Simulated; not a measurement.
ZnSnAs2: strain along the normal

ZnSnAs2 (chalcopyrite, I-42d, 25.015 Å³/atom and stress up to 0.01 GPa in the relaxed cell, c along z) under an equal strain ε in the (001) plane with the normal axis free, as in a coherent film. PBEsol in a plane-wave DFT program (PAW, default set), 420 eV, 8×8×8 Γ-centred mesh, Fermi-Dirac smearing 0.05 eV; ions are relaxed, or left where forces stay under 0.02 eV/Å, within the symmetry of each cell.

Here s stands for strain and y for normal strain.

| strain (%) | normal strain (%) |
|---|---|
| -1.50 | 1.50 |
| -0.75 | 0.75 |
| 0.00 | 0.00 |
| 0.75 | -0.77 |
| 1.50 | -1.55 |
| 3.00 | ? |

Fit y of the 5 rows that show it with a straight line. Means: s 0, y -0.014. About the means, the sum of products is -5.7150 and the sum of squares of s is 5.6250; the slope is their ratio. Least squares gives y = -0.014 - 1.0160·s. Residuals (row less fit): -0.010, 0.002, 0.014, 0.006, -0.012; standard error 0.013 (degrees of freedom: 3). The slope, -1.016 ± 0.005, is the elastic response of the normal axis, −2C13/C33.

Estimate the missing y (s = 3.00); what did the run itself give?

y = -0.014 - 1.0160 × 3.00 = -3.062%. The calculation gives -3.13%, 0.068% below the prediction (1.5 % of the range of y in the table). The row lies outside the fitted rows, so this is an extrapolation. From the scatter of the fitted rows alone, a prediction at this place has a standard error of 0.021%, so the miss is 3.2 times that.

A polynomial of degree 2 through the 8 other runs of the series gives -3.12 there, so most of the miss is curvature that the fit leaves out. This level leaves no gap over 0.05 eV at strain -1.50, -0.75, 0.00 %. The start is a measured cell from the literature; how it stands against other phases or cation orders wasn't checked. Rows are the converged runs of the series near zero and its far end; series whose fitted rows scatter by over a few per cent of the range, as at a crossing or softening among them, aren't shown in this form, nor equations of state whose B0' disagrees with the runs' pressures. Most that stay on the fit to the last digits aren't either.
